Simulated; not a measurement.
Start from SiO₂ (space group P6_222, No. 180).

```cif
data_O6Si3
_chemical_formula_sum 'Si3 O6'
_space_group_name_H-M_alt 'P 1'
_space_group_IT_number 1
_cell_length_a 5.10546
_cell_length_b 5.10546
_cell_length_c 5.58504
_cell_angle_alpha 90.000
_cell_angle_beta 90.000
_cell_angle_gamma 120.000
loop_
_space_group_symop_operation_xyz
  'x, y, z'
loop_
_atom_site_label
_atom_site_type_symbol
_atom_site_fract_x
_atom_site_fract_y
_atom_site_fract_z
_atom_site_occupancy
Si1 Si 0.00000 0.50000 0.66667 1
Si2 Si 0.50000 0.00000 0.00000 1
Si3 Si 0.50000 0.50000 0.33333 1
O1 O 0.79198 0.58396 0.50000 1
O2 O 0.20802 0.79198 0.83333 1
O3 O 0.41604 0.20802 0.16667 1
O4 O 0.20802 0.41604 0.50000 1
O5 O 0.79198 0.20802 0.83333 1
O6 O 0.58396 0.79198 0.16667 1
```

Level of theory: PBE/PAW, scalar-relativistic without spin-orbit coupling.

For the base:

| Item | Value |
|---|---|
| Lattice parameter a | 5.105 Å |

It is then changed as follows: cell and atoms relaxed at a pressure of 30 GPa.

### Question
What happens to the lattice parameter a?

### Answer
The lattice parameter a falls by 0.5535 Å (5.105 Å → 4.552 Å).

Load acts through the strain it causes; cell and atoms are relaxed under it. No phonon test of stability was made. No other phases were tried under pressure.
